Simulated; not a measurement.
## TiB2 under a change: tensor shear ε_xz = +1.71 %

Take TiB2 (space group P6/mmm, No. 191; a = 3.0324 Å, c = 3.2238 Å; relaxed with 0.1 eV smearing) as the base. Axes: x lies along a and z along c of the hexagonal cell.

Perturbation: a pure shear with ε_xz = ε_zx = 0.0171; the atoms relax in the strained cell.

All numbers come from PBE (plane waves to 420 eV, PAW, scalar-relativistic without spin-orbit coupling). k-mesh 22×22×18 (Γ-centred); smearing 0.1 eV (Fermi–Dirac).

| quantity | base | changed | shift |
|---|---|---|---|
| volume per atom | 8.56 Å³ | 8.56 Å³ | 0.00 Å³ |
| space group | P6/mmm (No. 191) | C2/m (No. 12) | – |
| shortest interatomic distance | 1.751 Å | 1.751 Å | 0.000 Å |
| energy relative to the base (free energy F) | 0 meV/atom | +8.1 meV/atom | +8.1 meV/atom |
| pressure (mean of the normal stresses, compression positive) | 0.0 GPa | 0.4 GPa | +0.4 GPa |
| band gap | zero | zero | – |
| stress (xx, yy, zz, yz, xz, xy; compression positive) | – | (0.5, 0.1, 0.5, 0.0, -8.8, 0.0) GPa | – |

Cost of the whole job for the changed cell (relaxation, final SCF and bands): very roughly 2.1 core-minutes.

No phonon test of stability was made. The final runs are not spin-polarised.

The program is an electronic-structure code.
